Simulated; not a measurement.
Cell of AlN-ML on SiC-ML (facing Al atop C, held by symmetry; SiC-ML and AlN-ML a predicted or substrate-bound sheet, here free; layers strained to one cell), with its geometry taken from a PBE+D3(BJ) run:

```
AlCNSi
1.0
    3.09123     0.00000     0.00000
   -1.54562     2.67709     0.00000
    0.00000     0.00000    21.35000
Si C Al N
1 1 1 1
Direct
  0.33333   0.66667   0.43009
  0.66667   0.33333   0.42914
  0.66667   0.33333   0.56914
  0.00000   0.00000   0.57162
```

Calculation: HSE06 (plane waves to 420 eV, PAW). No spin–orbit coupling. Its k-point mesh 9×9×1, Fermi–Dirac width 0.01 eV. HSE06 ran on meshes of its own (9×9×1); its edges and gaps are taken over the mesh and over extra points off it, mostly where PBE has its edges. A dipole correction is on.

Problem. Give the plane-averaged electrostatic potential energy of an electron along the normal (the smooth PAW potential), about its mean over the cell, from 5 Å under the lowest atom to 5 Å over the highest.

Solution. 
```csv
z (Å),V (eV)
4.300,2.23
4.448,2.23
4.596,2.23
4.744,2.23
4.893,2.23
5.041,2.23
5.189,2.23
5.338,2.23
5.486,2.23
5.634,2.23
5.782,2.23
5.931,2.23
6.079,2.23
6.227,2.22
6.375,2.22
6.524,2.21
6.672,2.19
6.820,2.17
6.968,2.13
7.117,2.08
7.265,1.99
7.413,1.85
7.561,1.65
7.710,1.32
7.858,0.83
8.006,0.08
8.155,-1.07
8.303,-2.79
8.451,-5.49
8.599,-9.63
8.748,-14.70
8.896,-19.46
9.044,-22.77
9.192,-23.73
9.341,-22.07
9.489,-18.32
9.637,-13.45
9.785,-8.64
9.934,-4.93
10.082,-2.52
10.230,-0.99
10.378,0.00
10.527,0.56
10.675,0.80
10.823,0.75
10.972,0.40
11.120,-0.32
11.268,-1.58
11.416,-3.36
11.565,-5.63
11.713,-8.28
11.861,-10.83
12.009,-12.83
12.158,-13.80
12.306,-13.51
12.454,-11.96
12.602,-9.41
12.751,-6.29
12.899,-3.28
13.047,-1.09
13.195,0.34
13.344,1.25
13.492,1.83
13.640,2.21
13.789,2.46
13.937,2.62
14.085,2.72
14.233,2.79
14.382,2.84
14.530,2.87
14.678,2.88
14.826,2.90
14.975,2.90
15.123,2.91
15.271,2.91
15.419,2.91
15.568,2.91
15.716,2.92
15.864,2.92
16.012,2.92
16.161,2.92
16.309,2.92
16.457,2.92
16.606,2.92
16.754,2.92
16.902,2.92
17.050,2.92
17.199,2.92
```
